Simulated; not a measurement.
Cell and atoms of molten Si₃₆N₄₈: The frame is taken from the liquid, at a set temperature of 3300 K (mean kinetic temperature of the stretch 3094 K), run with the CHGNet potential and a short-range wall. N atoms were pushed apart under 1.9 Å during the dynamics, to hinder bonds among them. The volume is set by the preparation, not predicted. It is a model cell: composition and starting density were chosen by hand, and all elements were melted together. The stretch lasted under a few ps.

```yaml
crystal:
  lattice:
    - [9.89303, 0.00000, 0.00000]
    - [0.00000, 9.89303, 0.00000]
    - [0.00000, 0.00000, 9.89303]
  atoms:
    - { symbol: Si, position: [0.32146, 0.09984, 0.29592] }
    - { symbol: Si, position: [0.19418, 0.88087, 0.11376] }
    - { symbol: Si, position: [0.05596, 0.84076, 0.92791] }
    - { symbol: Si, position: [0.76623, 0.65087, 0.94317] }
    - { symbol: Si, position: [0.83136, 0.33923, 0.13261] }
    - { symbol: Si, position: [0.97777, 0.83531, 0.39929] }
    - { symbol: Si, position: [0.47023, 0.28337, 0.97391] }
    - { symbol: Si, position: [0.54196, 0.99271, 0.63352] }
    - { symbol: Si, position: [0.93811, 0.56583, 0.48799] }
    - { symbol: Si, position: [0.93498, 0.01528, 0.18088] }
    - { symbol: Si, position: [0.28116, 0.06484, 0.85163] }
    - { symbol: Si, position: [0.75257, 0.45444, 0.73586] }
    - { symbol: Si, position: [0.40108, 0.19791, 0.62936] }
    - { symbol: Si, position: [0.50528, 0.59079, 0.92397] }
    - { symbol: Si, position: [0.43703, 0.40663, 0.68301] }
    - { symbol: Si, position: [0.71484, 0.16096, 0.89749] }
    - { symbol: Si, position: [0.61603, 0.05250, 0.18349] }
    - { symbol: Si, position: [0.96388, 0.30759, 0.55926] }
    - { symbol: Si, position: [0.21056, 0.96169, 0.54970] }
    - { symbol: Si, position: [0.84673, 0.63902, 0.22409] }
    - { symbol: Si, position: [0.57010, 0.80342, 0.13264] }
    - { symbol: Si, position: [0.14828, 0.73951, 0.54389] }
    - { symbol: Si, position: [0.42136, 0.33013, 0.30021] }
    - { symbol: Si, position: [0.69438, 0.22151, 0.39581] }
    - { symbol: Si, position: [0.60378, 0.82423, 0.44293] }
    - { symbol: Si, position: [0.51605, 0.99290, 0.90288] }
    - { symbol: Si, position: [0.39902, 0.78731, 0.72083] }
    - { symbol: Si, position: [0.66311, 0.48641, 0.44742] }
    - { symbol: Si, position: [0.22507, 0.41104, 0.53783] }
    - { symbol: Si, position: [0.33498, 0.58944, 0.11839] }
    - { symbol: Si, position: [0.99824, 0.22601, 0.34149] }
    - { symbol: Si, position: [0.40158, 0.60759, 0.40114] }
    - { symbol: Si, position: [0.12108, 0.30979, 0.08575] }
    - { symbol: Si, position: [0.19648, 0.36161, 0.83451] }
    - { symbol: Si, position: [0.98768, 0.22021, 0.85949] }
    - { symbol: Si, position: [0.00526, 0.59332, 0.04117] }
    - { symbol: N, position: [0.02678, 0.89497, 0.10421] }
    - { symbol: N, position: [0.35720, 0.31762, 0.50204] }
    - { symbol: N, position: [0.21543, 0.84597, 0.94656] }
    - { symbol: N, position: [0.15611, 0.86433, 0.42153] }
    - { symbol: N, position: [0.26592, 0.45277, 0.70912] }
    - { symbol: N, position: [0.66699, 0.52776, 0.87423] }
    - { symbol: N, position: [0.55470, 0.64269, 0.46244] }
    - { symbol: N, position: [0.75101, 0.15766, 0.23454] }
    - { symbol: N, position: [0.30552, 0.08000, 0.47313] }
    - { symbol: N, position: [0.90000, 0.15173, 0.00304] }
    - { symbol: N, position: [0.28613, 0.97900, 0.18686] }
    - { symbol: N, position: [0.18643, 0.68539, 0.13647] }
    - { symbol: N, position: [0.24831, 0.60416, 0.46115] }
    - { symbol: N, position: [0.83602, 0.48946, 0.07934] }
    - { symbol: N, position: [0.87181, 0.46002, 0.62513] }
    - { symbol: N, position: [0.55563, 0.83357, 0.62806] }
    - { symbol: N, position: [0.98270, 0.32265, 0.20709] }
    - { symbol: N, position: [0.05924, 0.00077, 0.63224] }
    - { symbol: N, position: [0.48624, 0.28439, 0.79277] }
    - { symbol: N, position: [0.10568, 0.28964, 0.68371] }
    - { symbol: N, position: [0.26415, 0.27151, 0.20504] }
    - { symbol: N, position: [0.87015, 0.21199, 0.45933] }
    - { symbol: N, position: [0.24040, 0.81189, 0.65769] }
    - { symbol: N, position: [0.74106, 0.72593, 0.11596] }
    - { symbol: N, position: [0.59820, 0.44133, 0.62046] }
    - { symbol: N, position: [0.42181, 0.94789, 0.76515] }
    - { symbol: N, position: [0.97679, 0.72987, 0.55067] }
    - { symbol: N, position: [0.58290, 0.12364, 0.55749] }
    - { symbol: N, position: [0.09966, 0.03433, 0.78921] }
    - { symbol: N, position: [0.45372, 0.71524, 0.06880] }
    - { symbol: N, position: [0.47758, 0.15457, 0.25703] }
    - { symbol: N, position: [0.40806, 0.46449, 0.01533] }
    - { symbol: N, position: [0.82026, 0.52613, 0.38122] }
    - { symbol: N, position: [0.80616, 0.24927, 0.77886] }
    - { symbol: N, position: [0.95641, 0.69612, 0.90519] }
    - { symbol: N, position: [0.09491, 0.46499, 0.01403] }
    - { symbol: N, position: [0.39539, 0.48680, 0.27722] }
    - { symbol: N, position: [0.09355, 0.35989, 0.44593] }
    - { symbol: N, position: [0.60312, 0.34915, 0.36407] }
    - { symbol: N, position: [0.59949, 0.87611, 0.27935] }
    - { symbol: N, position: [0.62086, 0.25796, 0.00355] }
    - { symbol: N, position: [0.63983, 0.02996, 0.77442] }
    - { symbol: N, position: [0.46110, 0.63458, 0.77188] }
    - { symbol: N, position: [0.88674, 0.96241, 0.31429] }
    - { symbol: N, position: [0.98533, 0.69627, 0.30406] }
    - { symbol: N, position: [0.16019, 0.21528, 0.92294] }
    - { symbol: N, position: [0.38524, 0.09052, 0.96737] }
    - { symbol: N, position: [0.60703, 0.94815, 0.04171] }
```

Level of theory: PBE, scalar-relativistic without spin-orbit coupling (plane waves to 420 eV, PAW). Sampling: the zone centre alone; Fermi-Dirac width 0.1 eV; no spin polarisation.

Q: What static pressure (without the ions' kinetic part) does the frame have on this sampling and cutoff?

A: 6.37 GPa

Q: Which atoms bear the largest forces, and how large is the r.m.s. force component?

A: N80 (10.48 eV/Å along [-0.15, -0.41, 0.90]), Si10 (8.16 eV/Å along [0.19, 0.50, -0.84]), N72 (8.03 eV/Å along [0.52, -0.73, -0.45]), N78 (7.80 eV/Å along [0.30, 0.21, 0.93]), Si5 (7.58 eV/Å along [-0.21, -0.98, -0.02]), N64 (7.49 eV/Å along [0.06, 0.73, -0.68]), Si12 (7.31 eV/Å along [-0.72, -0.69, -0.02]), Si11 (7.25 eV/Å along [-0.71, -0.22, -0.67]). The r.m.s. component is 2.68 eV/Å.
